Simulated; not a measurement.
# S on the 1x1 (111) surface of fcc Cu, one in a 2x2 cell, started at the site 'hollow Cu-Cu-Cu over Cu at depth 4.1 Å'

All values below come from PBE (plane waves to 420 eV, PAW).

Slab: 17 atoms, 6.2 Å thick at the start under the adsorbate (thin: gaps and levels are the slab's own); k 6x6x1, smearing 0.1 eV, dipole-corrected; 8 atoms held, the rest relaxed; start symmetry kept, larger cells not searched; spin-polarised, no spin-orbit, no U, no dispersion correction. The starting moment vanished. At the end it is bonded to 3 Cu. In PBE it is, or lies within 0.03 eV of, the lowest of the starts that converged.

```json
{
  "adsorption energy against ⅛ S8(g)": "-1.29 eV",
  "work_function_of_the_top_face": "5.49 eV",
  "change_of_the_work_function": "0.72 eV",
  "change_of_the_step_from_the_bottom_to_the_top_vacuum_level_against_the_clean_slab": "0.70 eV",
  "energy_released_by_relaxation": "0.42 eV",
  "height of the binding atom over the mean of the host atoms within 0.3 Å of the top one": "1.624 Å",
  "magnetic_moment_of_the_cell": "0.00 μB",
  "nearest_host_atoms_of_the_binding_atom": "Cu at 2.21 Å, Cu at 2.21 Å, Cu at 2.21 Å",
  "largest_move_of_a_host_atom": "0.06 Å",
  "cost": "about 20 core-minutes (a rough figure)"
}
```

A negative adsorption energy means that the adsorbate is more stable on the surface than in its reference.
